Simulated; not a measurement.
## NbN (P6₃/mmc, No. 194)

These are r²SCAN+rVV10 (PAW) values and carry that method's errors.

Numerical settings: plane-wave cutoff 560 eV, 24×24×10 k mesh (along the axes of the cell as run), Fermi–Dirac smearing 0.05 eV, no spin polarisation, scalar-relativistic PAW data made under PBE.

Cell: relaxed at this level.

```yaml
equilibrium_lattice_constant_a: 2.965 Å
lattice_parameter_c: 5.570 Å
```

Note: the run has no spin polarisation, so it can have missed a magnetic state.
